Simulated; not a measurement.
The parent structure is BP in the zinc blende structure (space group F-43m, No. 216; a = 4.491 Å). Axes: x, y, z lie along the cube axes.

All numbers come from LDA/PAW, no SOC.

Base values:

| Item | Value |
|---|---|
| Smallest direct gap | 3.43 eV |
| Valley order | a point along ⟨100⟩, about 1.2 Å⁻¹ from Γ 1.14 eV |

It is then changed as follows: the cell is stretched by 2.00 % along z with no lateral relaxation; the atoms relax in the strained cell.

### Question
Estimate the effect on the smallest direct gap.

### Answer
The smallest direct gap decreases by 0.132 eV (3.43 eV → 3.29 eV).

### Question
Predict the new valley order.

### Answer
The valley order (the lowest conduction-band minima on the path, energy above the VBM, named in the base's zone) changes from a point along ⟨100⟩, about 1.2 Å⁻¹ from Γ 1.14 eV to a point along [010] (and, by symmetry, [100]), about 1.1 Å⁻¹ from Γ 1.03 eV; a point along [001], about 1.2 Å⁻¹ from Γ 1.27 eV. The positions are those of sampled path points, too coarse to resolve a shift between 1.1 and 1.2 Å⁻¹.

Stability against distortions was not tested.
